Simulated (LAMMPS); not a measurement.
MD from the crystal across the composition of HfO2 (fluorite) with a share x of Hf sites Ca and one oxygen vacancy for each Ca, so that the number of atoms in the cell falls as x rises; the temperature is not the same in all rows.

Computed with classical MD, Buckingham potential of Lewis and Catlow, J. Phys. C 18, 1149 (1985), first set, used with rigid ions (no shells), PPPM sums, short-range terms cut at 10 Å, modified for these runs by an r^-4 repulsive force inside the short-range force's maximum, run in LAMMPS.

| x | volume | state | enthalpy | T (K) |
|---|---|---|---|---|
| 0.08 | 11.7267 ± 0.0008 Å³/atom | slow or partial motion within 100 ps, no clear phase | -35.6476 ± 0.0008 eV/atom | 1000 |
| 0.16 | 12.274 ± 0.003 Å³/atom | slow or partial motion within 100 ps, no clear phase | -34.502 ± 0.001 eV/atom | 1200 |
| 0.3 | 13.207 ± 0.004 Å³/atom | slow or partial motion within 100 ps, no clear phase | -32.403 ± 0.001 eV/atom | 1200 |

Caution: the potential ionic pair potential lewis1985a is fitted to static crystal properties with a polarisable anion, which is rigid here.

Caution: the random arrangement on this lattice is imposed, and need not be a phase that exists in equilibrium.

Caution (row 0.16): enthalpy drifts during the constant-pressure average: a transition or slow ageing; fluctuation values are void.

States go by the mean squared displacement: a species diffuses where it passes 1.5 Å², still rises and gives D over 1e-6 cm²/s; a crystal has left its structure where atoms lie 0.35 Å off their sites on average or a cubic box changes its shape by 3 %, or the axial ratios of another lie 8 % off the starting cell's, which the potential's own relaxation can also do.

Uncertainties are statistical and leave out the potential's own error.
